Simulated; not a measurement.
Step 1 of the relaxation of Co on the Si site in fluorite-type CoSi2, charge 0: positions (Å) and forces (eV/Å). Level of theory: PBE, PAW (plane waves to 420 eV). 4×4×4 shifted k-points, no spin polarisation. The relaxation began from host sites. No random moves were made, so the site's symmetry is held.

```
96
Lattice="10.7200 0.0000 0.0000 0.0000 10.7200 0.0000 0.0000 0.0000 10.7200" Properties=species:S:1:pos:R:3:forces:R:3 pbc="T T T"
Co     0.0000     0.0000     0.0000    0.1512    0.1512    0.1512
Co     0.0000     2.6800     2.6800    0.1512   -0.1512   -0.1512
Co     2.6800     0.0000     2.6800   -0.1512    0.1512   -0.1512
Co     2.6800     2.6800     0.0000   -0.1512   -0.1512    0.1512
Co     1.3400     1.3400     1.3400    0.0000    0.0000    0.0000
Si     1.3400     1.3400     4.0200    0.0000    0.0000   -0.0858
Si     1.3400     4.0200     1.3400    0.0000   -0.0858    0.0000
Si     1.3400     4.0200     4.0200   -0.0621    0.1234    0.1234
Si     4.0200     1.3400     1.3400   -0.0858    0.0000    0.0000
Si     4.0200     1.3400     4.0200    0.1234   -0.0621    0.1234
Si     4.0200     4.0200     1.3400    0.1234    0.1234   -0.0621
Si     4.0200     4.0200     4.0200    0.0496    0.0496    0.0496
Co     0.0000     0.0000     5.3600    0.0327    0.0327   -0.1273
Co     0.0000     2.6800     8.0400    0.0327   -0.0327    0.1273
Co     2.6800     0.0000     8.0400   -0.0327    0.0327    0.1273
Co     2.6800     2.6800     5.3600   -0.0327   -0.0327   -0.1273
Si     1.3400     1.3400     6.7000    0.0000    0.0000    0.0000
Si     1.3400     1.3400     9.3800    0.0000    0.0000    0.0858
Si     1.3400     4.0200     6.7000    0.0000    0.0428    0.0000
Si     1.3400     4.0200     9.3800    0.0621    0.1234   -0.1234
Si     4.0200     1.3400     6.7000    0.0428    0.0000    0.0000
Si     4.0200     1.3400     9.3800    0.1234    0.0621   -0.1234
Si     4.0200     4.0200     6.7000   -0.0113   -0.0113    0.0260
Si     4.0200     4.0200     9.3800   -0.0460   -0.0460    0.0460
Co     0.0000     5.3600     0.0000    0.0327   -0.1273    0.0327
Co     0.0000     8.0400     2.6800    0.0327    0.1273   -0.0327
Co     2.6800     5.3600     2.6800   -0.0327   -0.1273   -0.0327
Co     2.6800     8.0400     0.0000   -0.0327    0.1273    0.0327
Si     1.3400     6.7000     1.3400    0.0000    0.0000    0.0000
Si     1.3400     6.7000     4.0200    0.0000    0.0000    0.0428
Si     1.3400     9.3800     1.3400    0.0000    0.0858    0.0000
Si     1.3400     9.3800     4.0200    0.0621   -0.1234    0.1234
Si     4.0200     6.7000     1.3400    0.0428    0.0000    0.0000
Si     4.0200     6.7000     4.0200   -0.0113    0.0260   -0.0113
Si     4.0200     9.3800     1.3400    0.1234   -0.1234    0.0621
Si     4.0200     9.3800     4.0200   -0.0460    0.0460   -0.0460
Co     0.0000     5.3600     5.3600    0.0185   -0.0131   -0.0131
Co     0.0000     8.0400     8.0400    0.0185    0.0131    0.0131
Co     2.6800     5.3600     8.0400   -0.0185   -0.0131    0.0131
Co     2.6800     8.0400     5.3600   -0.0185    0.0131   -0.0131
Si     1.3400     6.7000     6.7000    0.0000    0.0000    0.0000
Si     1.3400     6.7000     9.3800    0.0000    0.0000   -0.0428
Si     1.3400     9.3800     6.7000    0.0000   -0.0428    0.0000
Si     1.3400     9.3800     9.3800   -0.0621   -0.1234   -0.1234
Si     4.0200     6.7000     6.7000    0.0016    0.0000    0.0000
Si     4.0200     6.7000     9.3800   -0.0113   -0.0260    0.0113
Si     4.0200     9.3800     6.7000   -0.0113    0.0113   -0.0260
Si     4.0200     9.3800     9.3800    0.0496   -0.0496   -0.0496
Co     5.3600     0.0000     0.0000   -0.1273    0.0327    0.0327
Co     5.3600     2.6800     2.6800   -0.1273   -0.0327   -0.0327
Co     8.0400     0.0000     2.6800    0.1273    0.0327   -0.0327
Co     8.0400     2.6800     0.0000    0.1273   -0.0327    0.0327
Si     6.7000     1.3400     1.3400    0.0000    0.0000    0.0000
Si     6.7000     1.3400     4.0200    0.0000    0.0000    0.0428
Si     6.7000     4.0200     1.3400    0.0000    0.0428    0.0000
Si     6.7000     4.0200     4.0200    0.0260   -0.0113   -0.0113
Si     9.3800     1.3400     1.3400    0.0858    0.0000    0.0000
Si     9.3800     1.3400     4.0200   -0.1234    0.0621    0.1234
Si     9.3800     4.0200     1.3400   -0.1234    0.1234    0.0621
Si     9.3800     4.0200     4.0200    0.0460   -0.0460   -0.0460
Co     5.3600     0.0000     5.3600   -0.0131    0.0185   -0.0131
Co     5.3600     2.6800     8.0400   -0.0131   -0.0185    0.0131
Co     8.0400     0.0000     8.0400    0.0131    0.0185    0.0131
Co     8.0400     2.6800     5.3600    0.0131   -0.0185   -0.0131
Si     6.7000     1.3400     6.7000    0.0000    0.0000    0.0000
Si     6.7000     1.3400     9.3800    0.0000    0.0000   -0.0428
Si     6.7000     4.0200     6.7000    0.0000    0.0016    0.0000
Si     6.7000     4.0200     9.3800   -0.0260   -0.0113    0.0113
Si     9.3800     1.3400     6.7000   -0.0428    0.0000    0.0000
Si     9.3800     1.3400     9.3800   -0.1234   -0.0621   -0.1234
Si     9.3800     4.0200     6.7000    0.0113   -0.0113   -0.0260
Si     9.3800     4.0200     9.3800   -0.0496    0.0496   -0.0496
Co     5.3600     5.3600     0.0000   -0.0131   -0.0131    0.0185
Co     5.3600     8.0400     2.6800   -0.0131    0.0131   -0.0185
Co     8.0400     5.3600     2.6800    0.0131   -0.0131   -0.0185
Co     8.0400     8.0400     0.0000    0.0131    0.0131    0.0185
Si     6.7000     6.7000     1.3400    0.0000    0.0000    0.0000
Si     6.7000     6.7000     4.0200    0.0000    0.0000    0.0016
Si     6.7000     9.3800     1.3400    0.0000   -0.0428    0.0000
Si     6.7000     9.3800     4.0200   -0.0260    0.0113   -0.0113
Si     9.3800     6.7000     1.3400   -0.0428    0.0000    0.0000
Si     9.3800     6.7000     4.0200    0.0113   -0.0260   -0.0113
Si     9.3800     9.3800     1.3400   -0.1234   -0.1234   -0.0621
Si     9.3800     9.3800     4.0200   -0.0496   -0.0496    0.0496
Co     5.3600     5.3600     5.3600   -0.0037   -0.0037   -0.0037
Co     5.3600     8.0400     8.0400   -0.0037    0.0037    0.0037
Co     8.0400     5.3600     8.0400    0.0037   -0.0037    0.0037
Co     8.0400     8.0400     5.3600    0.0037    0.0037   -0.0037
Si     6.7000     6.7000     6.7000    0.0000    0.0000    0.0000
Si     6.7000     6.7000     9.3800    0.0000    0.0000   -0.0016
Si     6.7000     9.3800     6.7000    0.0000   -0.0016    0.0000
Si     6.7000     9.3800     9.3800    0.0260    0.0113    0.0113
Si     9.3800     6.7000     6.7000   -0.0016    0.0000    0.0000
Si     9.3800     6.7000     9.3800    0.0113    0.0260    0.0113
Si     9.3800     9.3800     6.7000    0.0113    0.0113    0.0260
Si     9.3800     9.3800     9.3800    0.0460    0.0460    0.0460
```

The cell's energy here lies 0.044 eV above the relaxed end, reached after 4 steps.
